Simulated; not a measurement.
**A short convergence ladder for CaGe₂Au₂ (I4/mmm, 5 atoms in the cell)**

```
Ca(GeAu)2
1.0
   -2.21848     2.21848     5.12244
    2.21848    -2.21848     5.12244
    2.21848     2.21848    -5.12244
Ca Ge Au
1 2 2
Direct
  0.00000   0.00000   0.00000
  0.38161   0.38161   0.00000
  0.61839   0.61839   0.00000
  0.75000   0.25000   0.50000
  0.25000   0.75000   0.50000
```

Base method: LDA (PW92), default PAW files made with PBE (plane waves).

Base settings: basis.ecutwfc = 30.9 Ry; kpoints.mp_grid.grid = 8 8 8; hamiltonian.xc = lda; hamiltonian.pseudopotentials = {kind: paw} (the program's default PAW files); scf.occupations.method = gaussian; scf.occupations.width = 0.0073 Ry.

Core times come from one kind of shared machine, to one figure; runs under 30 s give none.

**Zone-centre phonons against the cutoff**

In this ladder: phonons.method = dfpt.

The mesh stays at the base's, so the ladder's end is converged at best in this setting alone.

Frequencies are those of the unrelaxed cell, without the LO-TO term of polar crystals. Negative values stand for imaginary frequencies: from 21.7 Ry on, the cell as held here is unstable to its softest optical mode at this level and mesh, which doesn't show that the relaxed crystal is.

Only quantities that move along the ladder and can be compared are tabulated.

```csv
basis.ecutwfc,highest zone-centre frequency (cm⁻¹),lowest optical frequency (cm⁻¹),core time / last (rough)
15.4 Ry,217.1,23.3,0.4
21.7 Ry,251.1,-20.5,0.4
30.9 Ry,252.5,-12.4,0.7
37.1 Ry,252.5,-12.3,1
```

Coarsest basis.ecutwfc that holds the highest zone-centre frequency within 2 cm⁻¹ of the last step, with all finer ones: 21.7 Ry, at about 0.4 of the last step's time; the step before is off by 35 cm⁻¹.

Coarsest basis.ecutwfc that holds the lowest optical frequency within 1 cm⁻¹ of the last step, with all finer ones: 30.9 Ry; the step before is off by 8.2 cm⁻¹.

On the base run: the starting cell comes from a database of computed structures (which also holds hypothetical and non-ambient phases and stackings), without a prior relaxation at this level. Its lattice was rescaled by up to half a per cent. In the base run, with a pressure of about -3 GPa the cell is away from its equilibrium volume at this level.

Keys are those of the program.
